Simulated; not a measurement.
Take CaS in the rock salt structure (space group Fm-3m, No. 225; a = 5.633 Å) as the base. Axes: x, y, z lie along the cube axes.

Computed with Kohn–Sham DFT with the PBEsol functional, run with PAW and 420 eV plane waves, spin-orbit coupling left out.

The change: the cell is scaled by 0.9900 in all directions; the atoms relax in the strained cell.

Problem. Predict the stress tensor and what it implies for the stiffness.

Solution. Stress of the strained cell less that of the base (GPa, compression positive):
```
   1.98    0.00    0.00
   0.00    1.98    0.00
   0.00    0.00    1.98
```

Then B = −ΔP/(ΔV/V₀) with ΔV/V₀ = -0.0297 gives secant stiffness values (nonlinear terms included at this strain): B ≈ 67 GPa.

No phonon test of stability was made.
